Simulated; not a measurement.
A structure of C 3C slid on a shuffle plane off equilibrium:

```yaml
crystal:
  lattice:
    - [2.52547, 0.00000, 0.00000]
    - [-1.26273, 2.18712, 0.00000]
    - [0.00000, 0.58323, 12.37221]
  atoms:
    - { symbol: C, position: [0.00000, 0.00000, 0.00000] }
    - { symbol: C, position: [0.98333, 0.96667, 0.12500] }
    - { symbol: C, position: [0.31111, 0.62222, 0.16667] }
    - { symbol: C, position: [0.29444, 0.58889, 0.29167] }
    - { symbol: C, position: [0.62222, 0.24445, 0.33333] }
    - { symbol: C, position: [0.60556, 0.21111, 0.45833] }
    - { symbol: C, position: [0.93333, 0.86667, 0.50000] }
    - { symbol: C, position: [0.91667, 0.83333, 0.62500] }
    - { symbol: C, position: [0.24444, 0.48889, 0.66667] }
    - { symbol: C, position: [0.22778, 0.45556, 0.79167] }
    - { symbol: C, position: [0.55556, 0.11111, 0.83333] }
    - { symbol: C, position: [0.67222, 0.34444, 0.95833] }
```

Level of theory: PBE (plane waves to 420 eV, PAW). No spin–orbit coupling. Its k-point mesh 9×9×2, Fermi–Dirac width 0.01 eV.

**Question.** What forces act on the atoms (eV/Å, in the order given)?

**Answer.** 
| atom | Fx | Fy | Fz |
|---|---|---|---|
| C1 | 0.000 | 0.312 | 0.198 |
| C2 | 0.000 | -0.367 | 0.109 |
| C3 | 0.000 | 0.019 | -0.003 |
| C4 | 0.000 | -0.040 | 0.007 |
| C5 | 0.000 | 0.006 | -0.002 |
| C6 | 0.000 | -0.006 | 0.002 |
| C7 | 0.000 | 0.040 | -0.007 |
| C8 | 0.000 | -0.019 | 0.003 |
| C9 | 0.000 | 0.367 | -0.109 |
| C10 | 0.000 | -0.312 | -0.198 |
| C11 | 0.000 | 4.007 | -0.309 |
| C12 | 0.000 | -4.007 | 0.309 |
